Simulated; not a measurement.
Starting structure for a constructed model of the (110) surface of bcc Nb, a layer of Sn in place of the third plane (bottom of the slab: a bare face, its two planes held).

```xyz
6
Lattice="2.8673 0.0000 0.0000 -0.9558 2.7033 0.0000 0.0000 0.0000 27.5000" Properties=species:S:1:pos:R:3 pbc="T T T"
Nb     0.9558     1.3517     8.0471
Nb     0.0000     0.0000    10.3883
Nb     0.9558     1.3517    12.7294
Sn     0.0000     0.0000    14.9206
Nb     0.9558     1.3517    17.1117
Nb     0.0000     0.0000    19.4529
```

Method: PBE (plane waves to 420 eV, PAW).

Slab: 6 atoms, 11.4 Å thick at the start; k 14x14x1, smearing 0.1 eV, dipole-corrected; 2 atoms held, the rest relaxed; start symmetry kept, larger cells not searched; no spin, no spin-orbit, no U. Held atoms (counted from 1): 1, 2.

**Question.** Which atoms move most when this structure relaxes, how far, and what energy is gained?

**Answer.** the energy falls by 0.33 eV. In PBE it is, or lies within 0.01 eV a 1x1 cell of, the lowest of the 2 structures of its composition computed so far; larger cells were not tried. Moves over a fifth of the largest (Å, atoms counted from 1):

| atom | Δx | Δy | Δz |
|---|---|---|---|
| Nb5 | 0.00 | 0.00 | 0.45 |
| Nb6 | 0.00 | 0.00 | 0.34 |
| Sn4 | 0.00 | 0.00 | 0.22 |

Path of the relaxation:

```csv
step,E − E_final (eV),largest force component (eV/Å)
1,0.326,1.800
2,0.097,0.514
3,0.017,0.102
4,0.000,0.014
5,0.000,0.014
```
